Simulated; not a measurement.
Input and output of a self-consistent single point for LuAl2Pd5 (I4/mmm, 8 atoms in the cell) (unnamed code).

Level of theory: PBEsol with spin-orbit coupling, PAW files made with PBE (plane waves; the unnamed code).

```xyz
8
Lattice="-2.0876 2.0876 7.5817 2.0876 -2.0876 7.5817 2.0876 2.0876 -7.5817" Properties=species:S:1:pos:R:3 pbc="T T T"
Lu     0.0000     0.0000     0.0000
Al     0.0000     0.0000     3.8386
Al     0.0000     0.0000    11.3248
Pd     0.0000     2.0876     2.1621
Pd     2.0876     0.0000     5.4195
Pd     2.0876     0.0000     2.1621
Pd     0.0000     2.0876     5.4195
Pd     0.0000     0.0000     7.5817
```

Reference input (self-consistent single point, DFT, PBEsol, plane waves, PAW files made with PBE): kpoints.mp_grid.grid = 5 5 5; hamiltonian.xc = pbesol; hamiltonian.pseudopotentials = {kind: paw} (an earlier, softer set of the program's PAW files); scf.occupations.method = gaussian; scf.occupations.width = 0.272 eV. This run's input differs from it in these lines:

Unnamed-code input:
```diff
@@ -19,3 +19,6 @@
   xc: pbesol
-  pseudopotentials: { paw: { folder: ./paw }, kind: paw }
+  pseudopotentials: { paw: { folder: ./paw }, kind: paw_fr }
+magnetization:
+  noncollinear: true
+  spin_orbit: true
 scf:
```

Output, abridged:

```
SCF iter   1: F=—  HF=-50268.042135 eV  |F-HF|=—  |Δ(HF+E_count)|=         —  Δρ=3.68e-1  dr2=3.72e2  dr2_m=0.00e0 (ungated)  ethr=3.10e-3  |M|=0.00e0 ∫|m|=0.00e0 μB  |m|>n=0.0e0 m-floor=0.0e0 τ_xc=0.0e0  β_m=0.30  ⟨swp⟩=9.4  Hψ=7603  notcnv=0
all-band conjugate gradients solve this SCF's bands
preconditioner: auto → Kerker (q_TF=auto, 2.688 Å⁻¹)
spin=Noncollinear: Kerker preconditioning applied to the charge; magnetization (m_x, m_y, m_z) channels mix plain (no charge-response kernel on spin).
   [... lines left out ...]
SCF iter  13: F=—  HF=-50228.936153 eV  |F-HF|=—  |Δ(HF+E_count)|=   2.37e-6  Δρ=1.53e-5  dr2=3.27e-7  dr2_m=0.00e0 (ungated)  ethr=3.11e-9  |M|=0.00e0 ∫|m|=0.00e0 μB  |m|>n=0.0e0 m-floor=0.0e0 τ_xc=0.0e0  β_m=0.78  ⟨swp⟩=3.0  Hψ=2457  notcnv=0  defer=254
SCF iter  14: F=-50228.936153 eV  HF=-50228.936153 eV  |F-HF|=1.82e-8  |Δ(HF+E_count)|=   7.12e-9  Δρ=3.98e-6  dr2=2.36e-8  dr2_m=0.00e0 (ungated)  ethr=8.26e-11  |M|=0.00e0 ∫|m|=0.00e0 μB  |m|>n=0.0e0 m-floor=0.0e0 τ_xc=0.0e0  ⟨swp⟩=16.8  Hψ=10010  notcnv=0
SCF 1 converged in 14 iterations: F = -50228.936153 eV  dr2 = 2.36e-8
Magnetization: |M| = 0.0000 μB,  M = (+0.0000, +0.0000, +0.0000) μB
Absolute magnetization: 0.0000 μB (∫|m|)
  site 0: m = (+0.0000, +0.0000, +0.0000) μB, |m| = 0.0000 μB  (R = 1.22 Å)
  site 1: m = (+0.0000, +0.0000, +0.0000) μB, |m| = 0.0000 μB  (R = 1.08 Å)
  site 2: m = (+0.0000, +0.0000, +0.0000) μB, |m| = 0.0000 μB  (R = 1.08 Å)
  site 3: m = (+0.0000, +0.0000, +0.0000) μB, |m| = 0.0000 μB  (R = 1.08 Å)
  site 4: m = (+0.0000, +0.0000, +0.0000) μB, |m| = 0.0000 μB  (R = 1.08 Å)
  site 5: m = (+0.0000, +0.0000, +0.0000) μB, |m| = 0.0000 μB  (R = 1.08 Å)
  site 6: m = (+0.0000, +0.0000, +0.0000) μB, |m| = 0.0000 μB  (R = 1.08 Å)
  site 7: m = (+0.0000, +0.0000, +0.0000) μB, |m| = 0.0000 μB  (R = 1.22 Å)
Free energy (F): -50228.936153 eV
   [... lines left out ...]
Fermi energy:    15.951845 eV
   [... lines left out ...]
  atom   8  Pd     0.00000000     0.00000000    -0.00000000
--- Stress (GPa, compression-positive) ---
      -11.461497       0.000000       0.000000
        0.000000     -11.461497       0.000000
        0.000000       0.000000     -11.964873
  P = ⅓ Tr σ = -11.6293 GPa (-116.293 kbar)
  The stress holds the Pulay correction. Without it, at fixed plane waves, as pw.x and ABINIT print it: P = -11.7790 GPa
```

The run converged in 14 iterations. Against the reference run the pressure goes from -11.52 to -11.63 GPa and the largest force goes from 0.148 to 0.137 eV/Å.

The starting cell comes from a database of computed structures (which also holds hypothetical and non-ambient phases and stackings), without a prior relaxation at this level. Its lattice was rescaled by a random factor within 2.5 % of one. With a pressure of about -12 GPa the cell is away from its equilibrium volume at this level. The unnamed code's pressure includes its estimate of the finite-basis (Pulay) stress.

Cost on one core of a shared machine: roughly 2 min.
